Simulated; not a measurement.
CdS in the zinc blende type, held in plane at the (001) lattices named and relaxed along the normal at PBE; tensile side. Left out are strains over 5 %, unequal in-plane strains and gaps under 0.1 eV.

The numbers are results of PBE (plane waves to 420 eV, PAW), not measurements. No spin–orbit coupling; PBE gaps are too small against experiment.

```json
[
 {"in-plane lattice of": "InP", "in-plane strain (%)": "0.5900", "PBE gap (eV)": "1.01"},
 {"in-plane lattice of": "CdS +1 %", "in-plane strain (%)": "1.000", "PBE gap (eV)": "withheld"},
 {"in-plane lattice of": "HgS", "in-plane strain (%)": "1.130", "PBE gap (eV)": "0.98"},
 {"in-plane lattice of": "CdSe -3 %", "in-plane strain (%)": "1.440", "PBE gap (eV)": "0.96"},
 {"in-plane lattice of": "CdSe -2 %", "in-plane strain (%)": "2.480", "PBE gap (eV)": "0.90"},
 {"in-plane lattice of": "CdSe", "in-plane strain (%)": "4.570", "PBE gap (eV)": "0.80"}
]
```

**Question.** Fit y = a + b x to the rows shown by least squares, with x the second column and y the third, and predict the withheld row.

**Answer.** The fit gives a = 1.038 and b = -0.0528, with a root-mean-square miss of 0.004 on the rows shown. At x = 1.000 it predicts 0.99; the run gives 0.98, a miss of +0.01.
